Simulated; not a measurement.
Results of PBE-D3(BJ) (plane waves, PAW) for AuI (P4₂/ncm, No. 138).

Numerical settings: plane-wave cutoff 500 eV, 10×10×4 k mesh (along the axes of the cell as run), Fermi–Dirac smearing 0.05 eV, scalar-relativistic PAW data made under PBE.

Cell (relaxed at this level):

```
AuI
1.0
    4.26678     0.00000     0.00000
    0.00000     4.26678     0.00000
    0.00000     0.00000    13.80112
Au I
4 4
Direct
  0.75000   0.25000   0.75000
  0.25000   0.25000   0.25000
  0.25000   0.75000   0.75000
  0.75000   0.75000   0.25000
  0.00000   0.50000   0.59301
  0.00000   0.50000   0.09301
  0.50000   0.00000   0.40699
  0.50000   0.00000   0.90699
```

Task: Give the computed band gap.

Result: 
- band gap = 1.32 eV (on the SCF k mesh)

Spin–orbit coupling is not included; with these elements it can move the gap by several tenths of an eV or more.

The computed numbers hold no vibrational or temperature effects.

Cost on a shared machine: around 12 core-minutes (rough).

The program is an electronic-structure code.
